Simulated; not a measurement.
**Point defects in ZnCu2SnS4**

Start from a 24-atom supercell of ZnCu₂SnS₄ (space group I-4, No. 82) at its relaxed geometry.

```yaml
crystal:
  lattice:
    - [-2.68685, 2.68685, 5.37700]
    - [2.68685, -2.68685, 5.37700]
    - [10.74740, 5.37370, 0.00000]
  atoms:
    - { symbol: Cu, position: [0.00000, 0.00000, 0.00000] }
    - { symbol: Cu, position: [0.66667, 0.33333, 0.33333] }
    - { symbol: Cu, position: [0.33333, 0.66667, 0.66667] }
    - { symbol: Cu, position: [0.58333, 0.91667, 0.16667] }
    - { symbol: Cu, position: [0.25000, 0.25000, 0.50000] }
    - { symbol: Cu, position: [0.91667, 0.58333, 0.83333] }
    - { symbol: Zn, position: [0.08333, 0.41667, 0.16667] }
    - { symbol: Zn, position: [0.75000, 0.75000, 0.50000] }
    - { symbol: Zn, position: [0.41667, 0.08333, 0.83333] }
    - { symbol: Sn, position: [0.50000, 0.50000, 0.00000] }
    - { symbol: Sn, position: [0.16667, 0.83333, 0.33333] }
    - { symbol: Sn, position: [0.83333, 0.16667, 0.66667] }
    - { symbol: S, position: [0.46260, 0.27753, 0.17606] }
    - { symbol: S, position: [0.12927, 0.61086, 0.50940] }
    - { symbol: S, position: [0.79593, 0.94420, 0.84273] }
    - { symbol: S, position: [0.94420, 0.79593, 0.15727] }
    - { symbol: S, position: [0.61086, 0.12927, 0.49060] }
    - { symbol: S, position: [0.27753, 0.46260, 0.82394] }
    - { symbol: S, position: [0.36734, 0.89253, 0.00300] }
    - { symbol: S, position: [0.03401, 0.22586, 0.33634] }
    - { symbol: S, position: [0.70068, 0.55920, 0.66967] }
    - { symbol: S, position: [0.55920, 0.70068, 0.33033] }
    - { symbol: S, position: [0.22586, 0.03401, 0.66366] }
    - { symbol: S, position: [0.89253, 0.36734, 0.99700] }
```

One neutral defect a cell, atoms relaxed at fixed cell.

Computed with PBEsol/PAW, no spin-orbit coupling.

```csv
variant,largest displacement of a host atom from its site in the perfect cell,pressure,gap of the supercell,total moment of the cell
perfect supercell,–,0.0 GPa,0.11 eV,–
Pd on a Sn site,…,…,zero,…
Sn on a S site (antisite),0.55 Å,2.4 GPa,0.17 eV,0.0 μB
"Sn on a Cu site (antisite), symmetric start",0.58 Å,5.2 GPa,zero,0.7 μB
```

**Question.** Some entries are withheld; estimate them.

**Answer.** 
- Pd on a Sn site, largest displacement of a host atom from its site in the perfect cell: 0.18 Å
- Pd on a Sn site, pressure: -2.0 GPa
- Pd on a Sn site, total moment of the cell: 0.6 μB

The magnetic state is the one reached from the starting moments; the real material's order can differ, and small cells can't hold many antiferromagnetic ones. In so small a cell the defect repeats every few ångströms: this is an ordered compound, not a dilute defect. A case with no gap was solved on a k-mesh chosen for an insulator, which is coarse for it. Defects with a symmetric start kept the site's symmetry and may sit on a saddle; the others started slightly shaken. The cell with Sn on a S site (antisite) lost its seeded moment; the one with Sn on a Cu site (antisite) ended with a net moment. Spin-polarised in the final run: Pd on a Sn site, Sn on a S site (antisite) and Sn on a Cu site (antisite); the other runs are not. The zero or small gap of ZnCu2SnS4 can change with the level of theory.
